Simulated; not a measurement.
# A15 Nb₃Sn (cubic form, which distorts at low temperature): how far can PBE be trusted?

Programs: an electronic-structure code.

```
property                         PBE     LDA  PBEsol       reference  PBE less reference
----------------------------  ------  ------  ------  --------------  ------------------
lattice constant a (Å)         5.319   5.221   5.259          5.289*             +0.57 %
bulk modulus B0 (GPa)            162     185     176             165              -1.8 %
cohesive energy (eV/atom)       6.21    7.58    6.88               –                   –
formation enthalpy (eV/atom)  -0.185  -0.215  -0.216  -0.158 ± 0.02*      -0.027 eV/atom
```

PBE makes the lattice constant a slightly too long (+0.57 %), an ordinary miss for this functional. It does well for the bulk modulus (-1.8 %). In between, or not called against an uncorrected reference: formation enthalpy (-0.027 eV/atom). Where no measured value is used, PBE differs from PBEsol by -0.67 eV/atom in the cohesive energy.

A star marks values at room or unstated temperature without corrections; heat and zero-point motion as a rule enlarge cells and lower moduli and gaps.

Low-temperature values still hold zero-point motion unless their source removed it.

Called good within 5.3 % for the bulk modulus.

Called well off clearly beyond 10.7 % for the bulk modulus, 0.200 eV/atom for the formation enthalpy (bounds picked here from the quality of each reference). The lattice constant a is compared with an uncorrected reference; a correction would as a rule widen PBE's miss somewhat.

The references are measured values: lattice constant a unstated, bulk modulus low temperature, formation enthalpy room temperature, unchecked.

Unless a row names a cell, each level is at its own relaxed cell.

Caveats: symmetry holds this phase in the static calculation, where it need not be a minimum (PBE, LDA, PBEsol); the free atom's electronic state is in doubt (PBE, PBEsol). The program's density-functional and Hartree–Fock values are scalar-relativistic unless marked +SOC, with PAW data made under PBE.

References as tabulated in Priinits et al. (2024), arXiv:2406.00817; Lu and Klein (1997), arXiv:cond-mat/9704251; Wang et al. (2021), doi:10.1038/s41598-021-94550-5.
